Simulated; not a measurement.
Cell and atoms of molten Si22Ba3O47: The frame is taken from the liquid, at a set temperature of 3400 K (mean kinetic temperature of the stretch 3555 K), run with the CHGNet potential and a short-range wall. O atoms were pushed apart under 1.9 Å during the dynamics, to hinder bonds among them. The volume is set by the preparation, not predicted. It is a model cell: composition and starting density were chosen by hand, and all elements were melted together. The stretch lasted under a few ps.

```yaml
crystal:
  lattice:
    - [10.24565, 0.00000, 0.00000]
    - [0.00000, 10.24565, 0.00000]
    - [0.00000, 0.00000, 10.24565]
  atoms:
    - { symbol: Si, position: [0.98645, 0.06367, 0.22731] }
    - { symbol: Si, position: [0.10568, 0.80039, 0.53577] }
    - { symbol: Si, position: [0.23426, 0.81461, 0.32004] }
    - { symbol: Si, position: [0.41503, 0.05313, 0.62815] }
    - { symbol: Si, position: [0.41116, 0.63206, 0.08733] }
    - { symbol: Si, position: [0.08595, 0.86838, 0.08931] }
    - { symbol: Si, position: [0.39928, 0.76012, 0.67080] }
    - { symbol: Si, position: [0.04702, 0.28103, 0.89950] }
    - { symbol: Si, position: [0.78536, 0.91847, 0.22784] }
    - { symbol: Si, position: [0.19226, 0.43138, 0.13711] }
    - { symbol: Si, position: [0.67840, 0.34248, 0.55605] }
    - { symbol: Si, position: [0.62468, 0.59424, 0.61558] }
    - { symbol: Si, position: [0.51821, 0.27470, 0.38948] }
    - { symbol: Si, position: [0.95431, 0.31345, 0.66622] }
    - { symbol: Si, position: [0.49514, 0.55721, 0.87122] }
    - { symbol: Si, position: [0.29963, 0.92772, 0.06293] }
    - { symbol: Si, position: [0.99440, 0.30957, 0.35109] }
    - { symbol: Si, position: [0.11796, 0.07912, 0.68759] }
    - { symbol: Si, position: [0.41058, 0.21611, 0.16418] }
    - { symbol: Si, position: [0.66800, 0.66522, 0.11580] }
    - { symbol: Si, position: [0.68898, 0.36716, 0.19741] }
    - { symbol: Si, position: [0.48711, 0.93098, 0.34221] }
    - { symbol: Ba, position: [0.68796, 0.09543, 0.89406] }
    - { symbol: Ba, position: [0.91216, 0.65493, 0.81585] }
    - { symbol: Ba, position: [0.93070, 0.61745, 0.31835] }
    - { symbol: O, position: [0.17555, 0.91301, 0.97077] }
    - { symbol: O, position: [0.88819, 0.24923, 0.88741] }
    - { symbol: O, position: [0.68264, 0.19306, 0.47883] }
    - { symbol: O, position: [0.56690, 0.43433, 0.30284] }
    - { symbol: O, position: [0.26584, 0.11718, 0.63111] }
    - { symbol: O, position: [0.34706, 0.91654, 0.22001] }
    - { symbol: O, position: [0.07894, 0.04691, 0.11508] }
    - { symbol: O, position: [0.76963, 0.63961, 0.66447] }
    - { symbol: O, position: [0.80260, 0.06690, 0.15785] }
    - { symbol: O, position: [0.14621, 0.67529, 0.36724] }
    - { symbol: O, position: [0.83247, 0.33780, 0.21160] }
    - { symbol: O, position: [0.18016, 0.90983, 0.42164] }
    - { symbol: O, position: [0.60181, 0.63700, 0.95186] }
    - { symbol: O, position: [0.40384, 0.47382, 0.97732] }
    - { symbol: O, position: [0.73865, 0.80131, 0.11535] }
    - { symbol: O, position: [0.05729, 0.38946, 0.75950] }
    - { symbol: O, position: [0.98559, 0.72170, 0.52911] }
    - { symbol: O, position: [0.52792, 0.66238, 0.18908] }
    - { symbol: O, position: [0.42881, 0.68614, 0.79720] }
    - { symbol: O, position: [0.95077, 0.80784, 0.01693] }
    - { symbol: O, position: [0.03771, 0.92897, 0.65646] }
    - { symbol: O, position: [0.04055, 0.18228, 0.61457] }
    - { symbol: O, position: [0.68523, 0.49772, 0.50471] }
    - { symbol: O, position: [0.31686, 0.57100, 0.19756] }
    - { symbol: O, position: [0.55578, 0.48990, 0.71989] }
    - { symbol: O, position: [0.17978, 0.81034, 0.18319] }
    - { symbol: O, position: [0.40517, 0.19772, 0.31781] }
    - { symbol: O, position: [0.40134, 0.06803, 0.05187] }
    - { symbol: O, position: [0.92127, 0.91068, 0.31282] }
    - { symbol: O, position: [0.28803, 0.29391, 0.08482] }
    - { symbol: O, position: [0.49873, 0.36013, 0.54750] }
    - { symbol: O, position: [0.09819, 0.42914, 0.26944] }
    - { symbol: O, position: [0.40074, 0.90804, 0.73573] }
    - { symbol: O, position: [0.72136, 0.52796, 0.11996] }
    - { symbol: O, position: [0.00213, 0.14120, 0.37888] }
    - { symbol: O, position: [0.37335, 0.77903, 0.01837] }
    - { symbol: O, position: [0.64322, 0.92983, 0.29620] }
    - { symbol: O, position: [0.96837, 0.37016, 0.48157] }
    - { symbol: O, position: [0.41601, 0.79990, 0.39410] }
    - { symbol: O, position: [0.79626, 0.32788, 0.67562] }
    - { symbol: O, position: [0.51734, 0.09545, 0.72482] }
    - { symbol: O, position: [0.16431, 0.18989, 0.82974] }
    - { symbol: O, position: [0.47435, 0.03238, 0.47664] }
    - { symbol: O, position: [0.55386, 0.24862, 0.13825] }
    - { symbol: O, position: [0.08080, 0.36733, 0.03952] }
    - { symbol: O, position: [0.49428, 0.68771, 0.57435] }
    - { symbol: O, position: [0.24874, 0.73884, 0.59774] }
```

All values below come from PBE, scalar-relativistic without spin-orbit coupling (plane waves to 420 eV, PAW). Sampling: the zone centre alone; Fermi-Dirac width 0.1 eV; no spin polarisation.

### Question
What static pressure (without the ions' kinetic part) does the frame have on this sampling and cutoff?

### Answer
0.58 GPa

### Question
Give the forces on the atoms.

### Answer

| atom | Fx | Fy | Fz |
|---|---|---|---|
| Si1 | -7.27 | -0.09 | 6.51 |
| Si2 | 6.90 | 3.56 | 1.30 |
| Si3 | 6.36 | -5.13 | 6.19 |
| Si4 | -2.81 | -3.10 | 0.52 |
| Si5 | -1.07 | 1.27 | -0.90 |
| Si6 | -9.88 | 1.09 | -7.55 |
| Si7 | -4.61 | 2.52 | -1.62 |
| Si8 | 0.29 | 0.71 | -1.23 |
| Si9 | -2.08 | 1.50 | -1.90 |
| Si10 | 2.99 | -1.93 | 0.07 |
| Si11 | -1.87 | -0.11 | 0.79 |
| Si12 | -0.45 | 0.99 | 0.85 |
| Si13 | 2.82 | 4.34 | 5.78 |
| Si14 | 1.06 | -1.01 | -2.46 |
| Si15 | -0.30 | 0.10 | -5.56 |
| Si16 | 8.25 | 0.42 | -1.12 |
| Si17 | 0.82 | -1.74 | -3.74 |
| Si18 | 3.70 | -2.78 | 2.07 |
| Si19 | -5.04 | -2.75 | -6.72 |
| Si20 | -5.17 | 1.15 | -3.46 |
| Si21 | -6.87 | 3.93 | 0.14 |
| Si22 | -1.52 | -1.74 | 2.41 |
| Ba23 | -0.74 | 0.09 | -0.29 |
| Ba24 | 1.99 | 0.16 | 0.56 |
| Ba25 | -0.16 | 0.54 | 1.31 |
| O26 | 1.08 | 0.31 | -2.36 |
| O27 | 2.45 | -0.49 | 0.41 |
| O28 | -1.44 | 3.66 | -1.84 |
| O29 | 1.62 | -5.10 | -0.85 |
| O30 | 1.00 | -1.73 | -0.91 |
| O31 | 1.71 | 2.51 | 2.32 |
| O32 | 1.94 | -0.81 | -1.07 |
| O33 | -3.04 | 1.30 | -0.44 |
| O34 | 3.10 | -1.25 | 0.93 |
| O35 | 2.20 | 2.20 | -0.66 |
| O36 | 4.76 | -1.90 | 2.34 |
| O37 | -2.94 | 2.69 | 3.02 |
| O38 | 2.06 | 1.30 | 2.02 |
| O39 | 1.42 | 3.87 | -0.34 |
| O40 | 1.14 | 1.02 | 1.57 |
| O41 | -1.50 | 1.22 | 0.78 |
| O42 | -5.55 | -2.89 | 0.75 |
| O43 | 1.33 | 0.70 | 0.37 |
| O44 | -0.36 | -3.95 | 4.35 |
| O45 | 3.35 | 0.85 | 2.58 |
| O46 | 2.83 | 1.67 | 0.43 |
| O47 | -5.33 | 4.05 | -1.23 |
| O48 | 1.39 | -1.65 | -1.24 |
| O49 | -4.25 | -3.22 | -1.46 |
| O50 | 0.04 | 0.35 | 4.18 |
| O51 | -2.17 | -2.93 | -3.33 |
| O52 | -1.88 | -0.40 | 0.77 |
| O53 | -1.02 | 0.47 | 1.18 |
| O54 | 0.30 | 0.61 | -1.99 |
| O55 | 1.02 | 0.89 | 4.00 |
| O56 | 1.36 | -4.09 | -3.55 |
| O57 | -0.81 | -2.53 | 1.32 |
| O58 | -0.51 | 0.09 | -3.55 |
| O59 | 2.91 | -5.63 | 1.50 |
| O60 | 0.21 | 2.02 | -4.68 |
| O61 | -0.12 | -0.86 | 1.22 |
| O62 | -1.93 | 0.23 | 1.15 |
| O63 | -1.27 | 2.24 | 4.36 |
| O64 | -1.26 | 0.26 | -1.22 |
| O65 | -1.06 | -0.05 | -1.41 |
| O66 | 4.21 | 3.50 | 2.15 |
| O67 | -2.50 | -2.19 | 1.37 |
| O68 | 0.07 | -0.61 | -1.35 |
| O69 | 7.20 | 2.30 | -1.26 |
| O70 | -1.27 | 0.90 | -2.28 |
| O71 | 4.64 | -1.57 | -1.28 |
| O72 | -0.46 | 0.64 | 1.29 |
(forces in eV/Å)
